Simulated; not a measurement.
Problem. Name crystals whose electron conductivity mass lies between 0.36 and 0.56 mₑ and whose band gap lies between 1.11 and 1.74 eV, by HSE06, rigid bands.

Solution. Many crystals can fit; among those computed here:
- monolayer ZrSe$_{2}$: 0.39 mₑ, 1.16 eV
- monolayer As (puckered, black-phosphorus structure, not the buckled layer): 0.44 mₑ, 1.39 eV

Masses are for dilute carriers at 300 K, harmonic means over directions unless an axis is named. Spin-orbit coupling is left out.

Model free-standing layer, not matched to a measured one here: monolayer ZrSe2.
